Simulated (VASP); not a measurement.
**CdI2: stress against strain**

CdI2 (1T layered, P-3m1, 40.101 Å³/atom and stress up to 0.19 GPa in the relaxed cell, c along z) under a strain ε along c (axis z), the other axes held. PBE in VASP (plane waves, PAW), 480 eV, 8×8×6 Γ-centred mesh, Gaussian smearing 0.05 eV; ions are relaxed, or left where forces stay under 0.02 eV/Å, within the symmetry of each cell. Against the start cell, which lies near the measured one, the relaxed cell differs by 12.6 % in volume and 8.0 % in c; the values below rest on it. The relaxation stopped short of the PBE minimum along c: at +3 % strain the energy is still falling and stress zz is still 0.05 GPa. Stress is positive for a compressed cell.

Here s stands for strain and y for stress zz.

| strain (%) | stress zz (GPa) |
|---|---|
| -3.00 | ? |
| -1.50 | 0.26 |
| -0.50 | 0.21 |
| 0.00 | 0.19 |
| 0.50 | 0.14 |
| 1.50 | 0.10 |

Taking a straight line for y over the 5 complete rows: Means: s 0, y 0.180. About the means, the sum of products is -0.27500 and the sum of squares of s is 5.0000; the slope is their ratio. Least squares gives y = 0.180 - 0.0550·s. Residuals (row less fit): -0.003, 0.003, 0.010, -0.012, 0.003; standard error 0.010 (degrees of freedom: 3). The slope gives, for this still compressed cell, the elastic constant C33 = 5.5 ± 0.4 GPa (± standard error of the fit, which holds the terms cut off).

Problem. Estimate the missing y (s = -3.00); what did the run itself give?

Solution. y = 0.180 - 0.0550 × (-3.0) = 0.345 GPa. The calculation gives 0.39 GPa, 0.045 GPa above the prediction (15.5 % of the range of y in the table). The row lies outside the fitted rows, so this is an extrapolation. From the scatter of the fitted rows alone, a prediction at this place has a standard error of 0.017 GPa, so the miss is 2.6 times that.

A polynomial of degree 2 through the 10 other runs of the series gives 0.38 there. Spin-orbit coupling is left out, which can shift these values for the heavy elements here. For CdI2: without a dispersion term in the relaxation, distances and binding between the weakly bound layers, chains or molecules are unreliable, and so is what depends on them. Rows are the converged runs of the series near zero and its far end, less any whose ions stayed unrelaxed beside relaxed ones; series whose fitted rows scatter by over a few per cent of the range, as at a crossing or softening among them, aren't shown in this form. Most that stay on the fit to the last digits aren't either.
